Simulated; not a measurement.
Reference: CdTe (F-43m), r2SCAN with spin-orbit coupling, rigid bands (plane waves, PAW); axes and stresses refer to this cell.

```xyz
2
Lattice="0.0000 3.2446 3.2446 3.2446 0.0000 3.2446 3.2446 3.2446 0.0000" Properties=species:S:1:pos:R:3 pbc="T T T"
Cd     0.0000     0.0000     0.0000
Te     1.6223     1.6223     1.6223
```

The hole conductivity mass is 0.54 mₑ and the Seebeck coefficient, n-type 1e19 cm⁻³ is -64 μV/K. The band gap is 1.01 eV.

Q: Change: uniaxial stress along [111] of -2.5 GPa (compression positive). What happens to hole conductivity mass, Seebeck coefficient, n-type 1e19 cm⁻³, band gap?

A: hole conductivity mass decreases to 0.31 mₑ; Seebeck coefficient, n-type 1e19 cm⁻³ moves little, to -62 μV/K; band gap falls to 0.78 eV.

Masses are for dilute carriers at 300 K, harmonic means over directions unless an axis is named. Seebeck coefficients are for the stated density at 300 K, with one relaxation time for all states and whether or not that doping can be reached. Stresses and pressures are the targets of the relaxation.  The structure type is held under load, also where the real crystal would transform.
